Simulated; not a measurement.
**Pressure series in MgS**

The reference is MgS in the rock salt structure (space group Fm-3m, No. 225; a = 5.182 Å).

Cell and atoms are relaxed at each pressure.

Levels (PAW): PBEsol (420 eV, no spin-orbit coupling); r2SCAN (500 eV, scalar-relativistic without spin-orbit coupling); HSE06 (420 eV, no spin-orbit coupling).

```json
[
 {"pressure (GPa)": "-2", "band gap, PBEsol (eV)": "2.67", "band gap, r2SCAN (eV)": "3.43", "band gap, HSE06 (eV)": "3.77"},
 {"pressure (GPa)": "-1", "band gap, PBEsol (eV)": "2.70", "band gap, r2SCAN (eV)": "3.46", "band gap, HSE06 (eV)": "3.80"},
 {"pressure (GPa)": "0", "band gap, PBEsol (eV)": "2.73", "band gap, r2SCAN (eV)": "3.49", "band gap, HSE06 (eV)": "3.83"},
 {"pressure (GPa)": "0.3", "band gap, PBEsol (eV)": "?", "band gap, r2SCAN (eV)": "?", "band gap, HSE06 (eV)": "?"},
 {"pressure (GPa)": "0.7", "band gap, PBEsol (eV)": "2.74", "band gap, r2SCAN (eV)": "3.51", "band gap, HSE06 (eV)": "3.85"},
 {"pressure (GPa)": "1.5", "band gap, PBEsol (eV)": "2.76", "band gap, r2SCAN (eV)": "3.53", "band gap, HSE06 (eV)": "3.88"},
 {"pressure (GPa)": "5", "band gap, PBEsol (eV)": "2.84", "band gap, r2SCAN (eV)": "3.61", "band gap, HSE06 (eV)": "3.97"},
 {"pressure (GPa)": "7.5", "band gap, PBEsol (eV)": "2.88", "band gap, r2SCAN (eV)": "3.65", "band gap, HSE06 (eV)": "4.02"},
 {"pressure (GPa)": "10", "band gap, PBEsol (eV)": "2.92", "band gap, r2SCAN (eV)": "3.70", "band gap, HSE06 (eV)": "4.07"}
]
```

**Question.** Fit E_g = E₀ + αP + βP² to the rows shown and predict the withheld row.

**Answer.** Least squares on the printed values gives 

- PBEsol: E₀ = 2.73 eV, α = 25.6 meV/GPa, β = -0.62 meV/GPa² (largest residual 0.00 eV); this predicts 2.73 eV, and the run gives 2.73 eV, in agreement
- r2SCAN: E₀ = 3.49 eV, α = 27.2 meV/GPa, β = -0.64 meV/GPa² (largest residual 0.01 eV); this predicts 3.50 eV, and the run gives 3.50 eV, in agreement
- HSE06: E₀ = 3.83 eV, α = 30.5 meV/GPa, β = -0.68 meV/GPa² (largest residual 0.00 eV); this predicts 3.84 eV, and the run gives 3.84 eV, in agreement.

Single points use the geometry relaxed with PBEsol. HSE06 gaps are upper bounds (no full band path). Load acts through the strain it causes; cell and atoms are relaxed under it. Stability against distortions was not tested. Competing high-pressure phases were not computed.
